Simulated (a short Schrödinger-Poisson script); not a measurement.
MOS inversion layer, ZrO2 on p-type Si(110)

Structure: MOS inversion layer, ZrO2 on p-type Si(110), at 300 K.

```tsv
layer	material	thickness (nm)	Na (cm⁻³)
1	ZrO2	7.3	-
2	Si	500	7.3e17
```

The device is made up for the run: typed textbook-type constants, with dimensions and the other settings drawn at random. ZrO2: permittivity 25, conduction-band edge (eV) 1.45, gap (eV) 5.7, electron mass (mₑ) 0.3. Si: permittivity 11.7, conduction-band edge (eV) 0, gap (eV) 1.124, Nv at 300 K (cm⁻³) 3.1e19.

Channel valleys (confinement mass, in-plane density-of-states mass, number): Δ4 0.315, 0.324, 4; Δ2 0.19, 0.417, 2. At the gate the conduction-band edge of layer 1 lies 2.05 eV − eVg above the Fermi level of the channel; the field vanishes at the back. Gaps are held at their typed values at every temperature. Mesh 0.03 nm at interfaces.

From a short Schrödinger-Poisson script (our own, NumPy): 1D Poisson equation in equilibrium, electrons quantum, Hartree (BenDaniel-Duke, 12 states a valley, the channel's in-plane mass for all, wave functions ending at the dielectric), parabolic valleys, classical holes, full ionisation, no traps, pinning or gate leakage.

| Vg (V) | electrons (cm⁻²) | C (μF/cm²) | Δ4 E0 (meV) | Δ4 E1 (meV) | Δ2 E0 (meV) | Δ2 E1 (meV) |
|---|---|---|---|---|---|---|
| 0.5 | 8.51e6 | 0.258 | 376.5 | 472.8 | 400.5 | 512.7 |
| 0.7 | 6.64e9 | 0.265 | 203.7 | 308.3 | 229.7 | 352.0 |
| 0.9 | 7.74e11 | 1.45 | 79.6 | 192.8 | 108.4 | 239.3 |
| 1.1 | 2.91e12 | 1.91 | 43.1 | 166.2 | 76.2 | 214.4 |
| 1.3 | 5.38e12 | 2.05 | 24.6 | 157.0 | 62.2 | 206.5 |
| 1.5 | 8.01e12 | 2.14 | 11.7 | 152.8 | 53.5 | 203.2 |
| 1.7 | 1.07e13 | 2.20 | 1.4 | 150.7 | 47.3 | 201.8 |
| 1.9 | 1.35e13 | 2.24 | -7.4 | 149.6 | 42.4 | - |
| 2.1 | 1.63e13 | 2.27 | - | - | - | - |
| 2.3 | 1.92e13 | 2.30 | - | - | - | - |

Gate voltages with under 1e6 electrons/cm² are left out.

Subbands count from the Fermi level; a dash marks a level above the dielectric's band edge.
